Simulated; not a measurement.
ZnF2: response to strain

Consider ZnF₂ in the rutile structure (space group P4_2/mnm, No. 136; a = 4.801 Å, c = 3.175 Å).

Strains are applied to the cell and any free atomic positions relax.

All numbers come from an electronic-structure code, PBE, PAW, cutoff 420 eV, without spin-orbit coupling.

Notes on the quantities. energy relative to the base: free energy F.

```tsv
isotropic strain (%)	energy relative to the base (meV/atom)
0	0.0
0.6	1.2
1.2	4.6
1.8	?
2.4	17.6
3	26.8
```

Question: Fit ΔE = Aε² + Bε³ (ε in %) to the rows shown and predict the withheld row.

Answer: Least squares on the printed values gives A = 3.36 and B = -0.13 meV/atom (largest residual 0.0 meV/atom); this predicts 10.1 meV/atom, and the run gives 10.2 meV/atom, in agreement.

No phonon test of stability was made.
